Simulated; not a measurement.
## Point defect V_S+V_S in monolayer 1T SnS2

These are PBE, PAW (plane waves to 420 eV) values and carry that method's errors. Details: 48-site cell; 3×3×1 Γ-centred k-points; start: the S site; S 3.65 Å away; no spin–orbit coupling; not converged in cell size; relaxed from one start, so a lower configuration may exist.

Neighbours after relaxation, in Å: of the emptied site: Sn 2.26, Sn 2.84, Sn 3.20; of the emptied site: Sn 2.27, Sn 2.85, Sn 3.21.

Formation energies E_f are those of the neutral cell. Chemical conditions: S-rich (Δμ(S) = 0.00 eV; only phases computed here count, gases as isolated molecules at 0 K); Sn-richest allowed (Δμ(S) = -0.24 eV, bounded by orthorhombic SnS; only phases computed here count, gases as isolated molecules at 0 K). Reference phases: S: S8 molecule in a box.

The name describes the start; the neighbours show where the atoms ended.

| charge | moment (μB) | point group | largest move off a lattice site (Å) | E_f, S-rich (eV) | E_f, Sn-richest allowed (eV) |
|---|---|---|---|---|---|
| 0 | not spin-polarised | Ci | 0.70 | 1.86 | 1.38 |

Point groups are those of the whole cell at tolerances of 0.03 and 0.1 Å ("near" where only the looser one holds); none is given for unsettled states.

All states together cost around 80 core-minutes (rough).
